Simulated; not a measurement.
Input:

End structure of H on the unreconstructed (101) (indexed on the two-atom tetragonal cell) surface of TiAl (top plane Al + Ti), one in a 2x1 cell, started at the site 'top Ti':

```
CELL_PARAMETERS angstrom
      5.65099     0.00000     0.00000
      0.00000     4.95231     0.00000
      0.00000     0.00000    26.00000
ATOMIC_POSITIONS crystal
  Al 0.00000 0.66085 0.36361
  Al 0.50000 0.66085 0.36361
  Ti 0.25000 0.16285 0.36891
  Ti 0.75000 0.16285 0.36891
  Al 0.00000 0.34787 0.45491
  Al 0.50000 0.34787 0.45491
  Ti 0.25000 0.84801 0.45596
  Ti 0.75000 0.84801 0.45596
  Al 0.99929 0.02627 0.54440
  Al 0.50071 0.02627 0.54440
  Ti 0.25000 0.52831 0.54376
  Ti 0.75000 0.52694 0.54601
  Al 0.00388 0.70528 0.63799
  Al 0.49612 0.70528 0.63799
  Ti 0.25000 0.21077 0.63041
  Ti 0.75000 0.18995 0.63117
  H  0.25000 0.49948 0.67713
```

Set-up: 17 atoms, 7.1 Å thick at the start under the adsorbate (thin: gaps and levels are the slab's own); mesh 5x6x1; 0.1 eV smearing; dipole correction on; 8 atoms held, the rest relaxed; symmetry of the start imposed; no spin, no spin-orbit, no U, no dispersion correction.

More negative is more strongly bound.

Problem. Estimate the adsorption energy against ½ H2(g) that the program with PBE returns for this input.

Solution. -0.20 eV

Problem. Give the change of the work function at the level PBE.

Solution. 0.12 eV
